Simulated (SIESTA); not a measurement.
Band structure of FeAs2 (P1, 6 atoms in the cell).

```yaml
crystal:
  lattice:
    - [5.24610, 0.00000, 0.00000]
    - [0.00000, 5.96022, 0.00000]
    - [0.00000, 0.00000, 2.87388]
  atoms:
    - { symbol: Fe, position: [0.00479, 0.99521, 0.00285] }
    - { symbol: Fe, position: [0.48401, 0.49974, 0.49724] }
    - { symbol: As, position: [0.18626, 0.36282, 0.98356] }
    - { symbol: As, position: [0.82684, 0.63988, 0.00411] }
    - { symbol: As, position: [0.67441, 0.14630, 0.49333] }
    - { symbol: As, position: [0.32370, 0.85606, 0.51892] }
```

Method of the run: LDA PW92, numerical atomic orbitals DZP, PseudoDojo LDA standard norm-conserving potentials (rewritten from UPF to PSML) in SIESTA.

Settings: XC.functional = LDA; XC.authors = PW92; potentials = PseudoDojo LDA standard; PAO.BasisSize = DZP; PAO.EnergyShift = 0.005 Ry; MeshCutoff = 350 Ry; kgrid.MonkhorstPack = 3 3 5; OccupationFunction = FD; ElectronicTemperature = 0.01 eV; MaxSCFIterations = 150; SCF.Mixer.Method = Broyden; SCF.Mixer.Weight = 0.2; SCF.Mixer.History = 6; SCF.DM.Tolerance = 1.0E-04.

The starting cell comes from a database of computed structures (which also holds hypothetical and non-ambient phases and stackings), without a prior relaxation at this level. Its atoms were displaced at random from the sites of space group no. 58. Spin polarisation is off, so a magnetic state, if there is one, cannot be reached. Values carry the incompleteness of an atom-centred basis.

Predict the gap along the standard path and the places of the band edges.

The gap along the path is 0.19 eV, from a point between Z and U to a point between Γ and X; the smallest direct gap on it is 0.46 eV.

Levels in eV from the top of the valence band on the path, bands 43 to 47:
```json
[
 {"point": "Γ", "43": "-0.58", "44": "-0.24", "45": "-0.17", "46": "-0.08", "47": "1.56"},
 {"point": "X", "43": "-0.95", "44": "-0.93", "45": "-0.31", "46": "-0.26", "47": "0.42"},
 {"point": "S", "43": "-0.95", "44": "-0.89", "45": "-0.50", "46": "-0.38", "47": "0.64"},
 {"point": "Y", "43": "-0.68", "44": "-0.40", "45": "-0.31", "46": "-0.14", "47": "3.01"},
 {"point": "Z", "43": "-0.34", "44": "-0.26", "45": "-0.18", "46": "-0.16", "47": "2.34"},
 {"point": "U", "43": "-1.07", "44": "-0.91", "45": "-0.62", "46": "-0.56", "47": "0.37"},
 {"point": "R", "43": "-0.96", "44": "-0.78", "45": "-0.11", "46": "-0.04", "47": "0.42"},
 {"point": "T", "43": "-1.09", "44": "-0.93", "45": "-0.23", "46": "-0.08", "47": "1.30"}
]
```

Higher empty bands are left out: an atom-centred basis made for the valence describes them poorly.
